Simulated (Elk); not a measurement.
Elk run on ScAu4 (I4/m, 5 atoms in the cell): self-consistent single point.

Method of the run: LDA (PW92), all-electron FP-LAPW, Elk's shipped species files, APW+lo basis with extra local orbitals run with Elk.

The change in words: lattice scaled by 0.98. Reference geometry:
```xyz
5
Lattice="-3.2717 3.2717 2.0127 3.2717 -3.2717 2.0127 3.2717 3.2717 -2.0127" Properties=species:S:1:pos:R:3 pbc="T T T"
Sc     0.0000     0.0000     0.0000
Au     0.6697     1.9446     2.0127
Au     2.6020     1.3271     0.0000
Au     1.3271     3.9414     0.0000
Au     1.9446    -0.6697     2.0127
```

Reference input (self-consistent single point, DFT, LDA (PW92), all-electron FP-LAPW, Elk's shipped species files, APW+lo basis with extra local orbitals): rgkmax = 8; stype = 0; swidth = 0.00999582 Ha; ngridk = 6 6 6; gmaxvr = 16 1/bohr; nxlo = 2; lorbcnd = true; rmtscf = 0.91; lmaxi = 2; maxscl = 100. This run's input differs from it in these lines:

```diff
@@ -31,5 +31,5 @@
 avec
-   -6.1825848366    6.1825848366    3.8033950793
-    6.1825848366   -6.1825848366    3.8033950793
-    6.1825848366    6.1825848366   -3.8033950793
+   -6.0589324974    6.0589324974    3.7273279336
+    6.0589324974   -6.0589324974    3.7273279336
+    6.0589324974    6.0589324974   -3.7273279336
```

The program printed (abridged):

```
│ Self-consistent loop started │
│ Loop number : 1 │
 total energy                :     -76855.5971549
│ Loop number : 2 │
 total energy                :     -76860.0895870
RMS change in Kohn-Sham potential (target) :   0.2963140045     (  0.1000000000E-05)
Absolute change in total energy (target)   :    4.492432170     (  0.1000000000E-03)
│ Loop number : 3 │
 total energy                :     -76890.1271820
RMS change in Kohn-Sham potential (target) :   0.1895542297     (  0.1000000000E-05)
Absolute change in total energy (target)   :    31.16070304     (  0.1000000000E-03)
│ Loop number : 4 │
   [... lines left out ...]
Absolute change in total energy (target)   :   0.8042360394E-02 (  0.1000000000E-03)
│ Loop number : 14 │
 total energy                :     -76912.2235386
RMS change in Kohn-Sham potential (target) :   0.8104894429E-06 (  0.1000000000E-05)
Absolute change in total energy (target)   :   0.8277262095E-03 (  0.1000000000E-03)
│ Loop number : 15 │
 total energy                :     -76912.2237376
RMS change in Kohn-Sham potential (target) :   0.6894694739E-06 (  0.1000000000E-05)
Absolute change in total energy (target)   :   0.8021728718E-05 (  0.1000000000E-03)
Convergence targets achieved

│ Loop number : 16 │

Energies :
 Fermi                       :     0.396226260573
 total energy                :     -76912.2236407

Density of states at Fermi energy :    43.20458755
 (states/Hartree/unit cell)

Estimated indirect band gap :   0.1829641455E-02
 from k-point      9 to k-point     32
Estimated direct band gap   :   0.1680047228E-01
 at k-point     12

Charges :
 core                        :    202.0000000
 valence                     :    135.0000000
 interstitial                :    7.255731920
 muffin-tins (core leakage)
  species :    1 (Sc)
   atom    1                 :    18.83669929     (  0.3364210599E-07)
  species :    2 (Au)
   atom    1                 :    77.72689220     (  0.3832415420E-03)
   atom    2                 :    77.72689220     (  0.3832415420E-03)
   atom    3                 :    77.72689220     (  0.3832415420E-03)
   atom    4                 :    77.72689220     (  0.3832415420E-03)
 total in muffin-tins        :    329.7442681
 total calculated charge     :    336.9866652
 total charge                :    337.0000000
 error                       :   0.1333476538E-01

│ Self-consistent loop stopped │
```

The run converged in 16 iterations. The count includes the last loop, which Elk runs after its targets are met. Against the reference run the total energy falls by 4.0 meV/atom.

The starting cell comes from a database of computed structures (which also holds hypothetical and non-ambient phases and stackings), without a prior relaxation at this level. Its lattice was rescaled by a random factor within 2.5 % of one. For this run, on top of that: lattice scaled by 0.98. Spin-orbit coupling is off. Values depend on the basis (sphere radii, cutoffs, local orbitals), which need not be converged. The log's line on a gap gives a spacing of levels on this mesh, which the program prints for metals too.

Cost on one core of a shared machine: roughly 2 min.
